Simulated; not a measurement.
# A computed series for CsSnI3: pressure series

Consider CsSnI3 in the cubic perovskite structure (space group Pm-3m, No. 221; a = 6.130 Å).

Cell and atoms are relaxed at each pressure.

All numbers come from PBEsol, PAW, 420 eV (no spin-orbit coupling).

```tsv
case	band gap	volume per atom
base	0.10 eV	46.08 Å³
pressure −1 GPa	0.39 eV	49.14 Å³
pressure 3 GPa	zero	40.75 Å³
pressure 7 GPa	zero	36.75 Å³
pressure 15 GPa	zero	32.25 Å³
pressure 30 GPa	zero	27.90 Å³
pressure 50 GPa	zero	24.72 Å³
pressure 75 GPa	zero	22.26 Å³
pressure 100 GPa	zero	20.51 Å³
```

With I present, leaving out spin-orbit coupling can change the band edges. Load acts through the strain it causes; cell and atoms are relaxed under it. Stability against distortions was not tested. No other phases were tried under pressure. All final runs are without spin polarisation. Many cubic perovskites are stable only at high temperature; tilts and polar distortions were not tested. The zero or small gap of CsSnI3 can change with the level of theory.
